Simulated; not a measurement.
# PbTe in the rock salt structure (space group Fm-3m, No. 225)

```
PbTe
1.0
    0.00000     3.28473     3.28473
    3.28473     0.00000     3.28473
    3.28473     3.28473     0.00000
Te Pb
1 1
Direct
  0.50000   0.50000   0.50000
  0.00000   0.00000   0.00000
```

Level of theory: PBE (PAW; 420 eV plane waves; spin-orbit coupling left out). Settings: 9×9×9 k-points, 0.05 eV Fermi–Dirac smearing.

| Property | Value |
|---|---|
| Volume per atom | 35.44 Å³ |
| Density | 7.84 g/cm³ |
| Band gap | 0.83 eV, direct at L |
| Electron mass | 0.31 mₑ along k, 0.11 mₑ across |
| Hole mass | 0.49 mₑ along k, 0.092 mₑ across |
| Lowest conduction-band minima along high-symmetry lines (not tested across them), above the VBM | L along ⟨111⟩ 0.83 eV; a point along ⟨110⟩, about 0.5 Å⁻¹ from Γ 1.36 eV; a point along ⟨100⟩, about 0.3 Å⁻¹ from Γ 1.81 eV |
| Total energy | -9443.593 eV/atom (σ→0; compares only within this code and set-up) |

Spin-orbit coupling, missing from the scalar runs, can matter with Pb and Te. Effective masses come from finite differences of ±0.01 Å⁻¹. Along k means along the line from Γ to the band edge. No phonon test of stability was made.
